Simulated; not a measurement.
For Hf (Im-3m, No. 229, 1 atom in the cell; start mp-100; high-temperature phase), PBEsol (plane waves, PAW) gives:

```
Quantity                   Value
------------------  ------------
lattice constant a       3.490 Å
bulk modulus B0          107 GPa
cohesive energy     6.90 eV/atom
```

Problem. What does r²SCAN (PAW) give for the same quantities?

Solution. 
- lattice constant a: 3.539 Å (rises by 1.4 %)
- bulk modulus: 101 GPa (shrinks by 5.6 %)
- cohesive energy: 6.15 eV/atom (shrinks by 0.75 eV/atom)

Changes are worked out from the printed values.

Unless a cell is named, each level is at its own relaxed cell (PBEsol 21.26, r²SCAN 22.17 Å³/atom).

Levels without +SOC leave out spin–orbit coupling, which shifts energies and cells of such heavy elements.

Caveats: the bulk modulus is −V dP/dV from two relaxed cells at ±2 % in volume (PBEsol, r²SCAN); the relaxation could not lower the start's symmetry, so the cell can be a saddle point above a distorted one (PBEsol, r²SCAN). The program's density-functional and Hartree–Fock values are scalar-relativistic unless marked +SOC, with PAW data made under PBE.

A start named mp-… is a Materials Project structure, which need not be a measured phase.
